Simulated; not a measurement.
Consider a (001) superlattice of 6 double layers of MgSe and 6 of HgSe (both in the zinc blende type), in-plane lattice that of HgSe; the cell holds Mg6Se12Hg6 (MgSe held in this type, which need not be the stable form). Offsets are the edge of HgSe less that of MgSe.

Levels used, each named beside its values: PBE (plane waves to 420 eV, PAW); HSE06 (plane waves to 420 eV, PAW); HSE06 with spin-orbit coupling (plane waves to 420 eV, PAW). Geometries and values that name no level are of the first. Values not marked SOC have no spin–orbit coupling. Its k-point mesh 7×7×1, Fermi–Dirac width 0.01 eV. HSE06 ran on meshes of its own (4×4×1, 5×5×4, 5×5×3, 4×4×3); its edges and gaps are taken over the mesh and over extra points off it, mostly where PBE has its edges.

Task: Predict its period, gap and band alignment.

Result: 
```
Property                                                                                 Result
------------------------------------------------------------------------  ---------------------
period                                                                                  35.55 Å
in-plane lattice vector                                                                 4.428 Å
strain of bulk MgSe held on this lattice, in plane and along the normal   +4.45 %, then -6.62 %
PBE gap of the superlattice over the mesh and listed points off it                under 0.05 eV
HSE06 gap of the superlattice over the mesh and listed points off it                    0.49 eV
HSE06+SOC gap of the superlattice over the mesh and listed points off it                0.39 eV
valence offset with the HSE06 line-up                                                  +1.07 eV
valence offset (HSE06+SOC)                                                             +1.12 eV
```
